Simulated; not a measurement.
Response to strain in SiC

Take SiC in the zinc blende structure (space group F-43m, No. 216) as the base.

```
SiC
1.0
    0.00000     2.18988     2.18988
    2.18988     0.00000     2.18988
    2.18988     2.18988     0.00000
Si C
1 1
Direct
  0.00000   0.00000   0.00000
  0.25000   0.25000   0.25000
```

Cartesian axes are those of the cell as printed.

Strains are applied to the cell and any free atomic positions relax; under biaxial strain the out-of-plane vector relaxes too.

Method: PBE, PAW, 420 eV (no SOC).

Notes on the quantities. energy relative to the base: free energy F.

```tsv
change	energy relative to the base	ratio −ε⊥/ε∥	electron mass
base	0 meV/atom	–	0.68 mₑ along k, 0.23 mₑ across (at X)
biaxial strain −2.50 %, plane normal [001], relaxed out of plane	+18 meV/atom	0.65	–
biaxial strain −2.00 %, plane normal [001], relaxed out of plane	+12 meV/atom	0.65	–
biaxial strain −1.50 %, plane normal [001], relaxed out of plane	+6.5 meV/atom	0.65	0.66 mₑ along k, 0.23 mₑ across (at X)
biaxial strain −1.00 %, plane normal [001], relaxed out of plane	+2.9 meV/atom	0.65	0.63 mₑ along k, 0.23 mₑ across (at X)
biaxial strain +1.00 %, plane normal [001], relaxed out of plane	+2.7 meV/atom	0.67	0.67 mₑ along k, 0.23 mₑ across (at X)
biaxial strain +1.50 %, plane normal [001], relaxed out of plane	+6.1 meV/atom	0.68	0.66 mₑ along k, 0.24 mₑ across (at X)
biaxial strain +2.00 %, plane normal [001], relaxed out of plane	+11 meV/atom	0.68	0.65 mₑ along k, 0.24 mₑ across (at X)
biaxial strain +2.50 %, plane normal [001], relaxed out of plane	+17 meV/atom	0.68	0.64 mₑ along k, 0.24 mₑ across (at X)
biaxial strain +3.00 %, plane normal [001], relaxed out of plane	+24 meV/atom	0.69	0.64 mₑ along k, 0.24 mₑ across (at X)
```

The levels and masses belong to the bands next to the band gap. Masses are band curvatures over ±0.01 Å⁻¹ around the edge. Along k means along the line from Γ to the band edge. Stability against distortions was not tested.
